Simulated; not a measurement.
## Equilibrium lattice constant a of 1T (CdI2-type) CaI2 at several levels of theory

No measured value is used here.

**Question.** Put these levels in order of the equilibrium lattice constant a that they give for 1T (CdI2-type) CaI2, smallest first: LDA, PBE, r²SCAN+rVV10, r²SCAN-D4.

**Answer.** LDA (4.350 Å), r²SCAN+rVV10 (4.467 Å), r²SCAN-D4 (4.490 Å), PBE (4.543 Å)

LDA, PBE: the cell comes from a level without a dispersion term, which matters for the spacing of layers, chains or molecules. The program's density-functional and Hartree–Fock values are scalar-relativistic unless marked +SOC, with PAW data made under PBE.
